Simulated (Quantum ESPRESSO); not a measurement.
Worked example: self-consistent single point of BaAlSiH (P3m1, 4 atoms in the cell) in Quantum ESPRESSO.

Method of the run: PBEsol, PseudoDojo standard norm-conserving (PBESOL) pseudopotentials (plane waves; Quantum ESPRESSO 7.5).

```
CELL_PARAMETERS angstrom
      4.31256     0.00000     0.00000
     -2.15628     3.73479     0.00000
      0.00000     0.00000     5.23624
ATOMIC_POSITIONS crystal
  Ba 0.00000 0.00000 0.00999
  Al 0.66667 0.33333 0.46525
  Si 0.33333 0.66667 0.54231
  H  0.66667 0.33333 0.13491
```

Reference input (self-consistent single point, DFT, PBEsol, plane waves, PseudoDojo standard norm-conserving (PBESOL) pseudopotentials): ecutwfc = 75 Ry; occupations = smearing; smearing = fd; degauss = 0.00147 Ry; potentials = {Ba: Ba.upf, Al: Al.upf, Si: Si.upf, H: H.upf}; K_POINTS = automatic 5 5 3 0 0 0; conv_thr = 1e-10 Ry; mixing_beta = 0.5. This run's input differs from it in these lines:

```diff
@@ -20,3 +20,3 @@
 &ELECTRONS
- conv_thr = 1.0d-10
+ conv_thr = 7.3e-03
  mixing_beta = 0.5
```

Output (repeated stretches shortened):

```
     Self-consistent Calculation

     iteration #  1     ecut=    75.00 Ry     beta= 0.50

     Threshold (ethr) on eigenvalues was too large:
     Diagonalizing with lowered threshold

     total energy              =     -70.37743392 Ry
     estimated scf accuracy    <       0.13122475 Ry

     iteration #  2     ecut=    75.00 Ry     beta= 0.50

     total energy              =     -70.39349698 Ry
     estimated scf accuracy    <       0.00940347 Ry

     iteration #  3     ecut=    75.00 Ry     beta= 0.50
     End of self-consistent calculation

     the Fermi energy is     7.1493 ev

!    total energy              =     -70.39597746 Ry
     estimated scf accuracy    <       0.00107076 Ry
     smearing contrib. (-TS)   =      -0.00000000 Ry
     internal energy E=F+TS    =     -70.39597746 Ry

     convergence has been achieved in   3 iterations

     Forces acting on atoms (cartesian axes, Ry/au):

     atom    1 type  1   force =     0.00000000    0.00000000   -0.00598632
     atom    2 type  2   force =     0.00000000    0.00000000    0.00785425
     atom    3 type  3   force =     0.00000000    0.00000000    0.00204336
     atom    4 type  4   force =    -0.00000000   -0.00000000   -0.00391129

     Total force =     0.010817     Total SCF correction =     0.028072
     SCF correction compared to forces is large: reduce conv_thr to get better values

          total   stress  (Ry/bohr**3)                   (kbar)     P=      -10.14
  -0.00005135   0.00000000   0.00000000           -7.55        0.00        0.00
   0.00000000  -0.00005135   0.00000000            0.00       -7.55        0.00
   0.00000000   0.00000000  -0.00010415            0.00        0.00      -15.32

   JOB DONE.
```

The run converged in 3 iterations. Against the reference run the free energy rises by 2.1 meV/atom, the pressure goes from -1.48 to -1.01 GPa, the largest force moves little (0.203 to 0.202 eV/Å) and the gap on the mesh goes from 1.152 to 1.166 eV. The full log also holds: “SCF correction compared to forces is large: reduce conv_thr to get better values”.

The starting cell comes from a database of computed structures (which also holds hypothetical and non-ambient phases and stackings), without a prior relaxation at this level. Its lattice was rescaled by up to half a per cent. One atom was moved a little off its site on purpose.
